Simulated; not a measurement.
A (7,4) carbon nanotube, stretched and compressed along its axis from its relaxed period of 13.732 Å, atoms relaxed at each length.

Calculation: PBE (plane waves to 420 eV, PAW). Mesh 1×1×6. No spin polarisation. It repeats along c; a and b span vacuum. An idealised model, rolled from the flat sheet. Symmetry and one short period hold its shape; lower forms weren't sought. Buckling under compression is shut out by symmetry and the short period. Energies are free energies at a Fermi–Dirac width of 0.05 eV, from the unstrained cell.

```
strain (%)  energy (meV a period)  axial force (nN)  PBE gap (eV)
----------  ---------------------  ----------------  ------------
-3.0                        +3205            -25.52          0.21
-1.5                         +782            -12.33          0.12
0.0                             0             +0.03             –
+1.5                         +755            +11.56             –
+3.0                        +2924            +21.98          0.16
+6.0                       +10973            +40.13          0.35
```

A dash marks a gap too small to tell from a band crossing on the k-points used; it needn't be zero.

The slope of the force at zero strain is 800 nN.
